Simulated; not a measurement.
Terminations of the (100) surface of fcc Cu, measured from the surface 'clean 1x1'. Atoms come from or go to: Co: hcp Co, ferromagnetic, Cu: fcc Cu, Ga: alpha gallium, In: tetragonal indium, Rh: fcc Rh, Si: silicon, Sn: beta tin, V: bcc V. ΔE is the energy of forming the row's surface from that one (negative: more stable at these reservoirs); the vacuum level's shift is aligned on the shared bottom. No zero-point or thermal terms. These are constructed structures in small cells; real faces may alloy, dewet or reconstruct in larger ones, and not all known structures of the face are among them. Slabs of about 9 Å with all that they carry, Fermi-Dirac smearing of 0.1 eV. Bottom of the slabs: a bare face, its two planes held. Relaxed from the named starts with such symmetry as they have, on meshes of like density; energies extrapolated to zero smearing; no spin-orbit coupling, no U. Spin-polarised runs, if any, are marked in brackets, and their order is one that fits the cell; the others ran without spin. A dash marks a value that is undefined for that row (no clear gap, or no work function of a gapped slab) or was not read reliably on its mesh.

Level of theory: PBE (plane waves to 420 eV, PAW).

| surface | atoms added per 1x1 | ΔE per 1x1 (eV) | shift of the vacuum level (eV) | work function (eV) |
|---|---|---|---|---|
| a layer of Rh in place of the second plane | -1 Cu, +1 Rh | 0.30 | 0.16 | 4.73 |
| a pseudomorphic layer of Si in the host's stacking | +1 Si | -0.14 | 0.25 | 4.80 |
| c(2x2), one Cu adatom | +0.5 Cu | (withheld) | -0.60 | 3.95 |
| p(2x2) layer of Sn, one a cell, on the site that continues the host's stacking | +0.25 Sn | -0.12 | -0.23 | 4.27 |
| a pseudomorphic layer of V in the host's stacking [spin start, no net moment] | +1 V | 0.77 | 0.40 | 4.91 |
| c(2x2) layer of Si, one a cell, on the site that continues the host's stacking | +0.5 Si | 0.10 | 0.29 | 4.79 |
| a layer of Ga in place of the third plane | -1 Cu, +1 Ga | 0.05 | 0.03 | 4.50 |
| a pseudomorphic layer of Co in the host's stacking [spin, 1.9 μB a cell] | +1 Co | (withheld) | 0.30 | 4.82 |
| a pseudomorphic layer of Ga in the host's stacking | +1 Ga | -0.32 | -0.10 | 4.45 |
| a layer of Sn in place of the third plane | -1 Cu, +1 Sn | 1.71 | 0.18 | 4.64 |
| one row in 3 of the top plane missing | -0.333 Cu | 0.10 | -0.14 | 4.38 |
| a layer of In in place of the second plane | -1 Cu, +1 In | (withheld) | 0.41 | 4.94 |

Q: Fill in the missing entries.

A: 
- c(2x2), one Cu adatom, ΔE per 1x1 (eV): 0.28
- a pseudomorphic layer of Co in the host's stacking [spin, 1.9 μB a cell], ΔE per 1x1 (eV): 0.70
- a layer of In in place of the second plane, ΔE per 1x1 (eV): 1.31
